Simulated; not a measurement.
Structures of equal composition on the (111)A surface of 3C silicon carbide (Si plane on top): (√3x√3)R30° B adatom at H3; (√3x√3)R30° B adatom at T4. The slabs share one bottom face, and each structure is named by its start. These are constructed structures in small cells; real faces may alloy, dewet or reconstruct in larger ones, and not all known structures of the face are among them. Slabs of about 10 Å with all that they carry, Fermi-Dirac smearing of 0.025 eV. Bottom of the slabs: H caps. Relaxed from the named starts with such symmetry as they have, on meshes of like density; energies extrapolated to zero smearing; no spin-orbit coupling, no U. Spin-polarised runs, if any, are marked in brackets, and their order is one that fits the cell; the others ran without spin. Where a second, spin-polarised start was run, the lower counts.

Host crystal: 3C silicon carbide, with a band gap (PBE, scalar-relativistic without spin-orbit coupling).

These are HSE06, at the PBE geometry (plane waves to 420 eV, PAW) values and carry that method's errors.

Task: Put the candidates in order of energy per 1x1 cell, lowest first, for HSE06, at the PBE geometry.

Result: (√3x√3)R30° B adatom at T4 (0.000 eV), (√3x√3)R30° B adatom at H3 (0.669 eV)
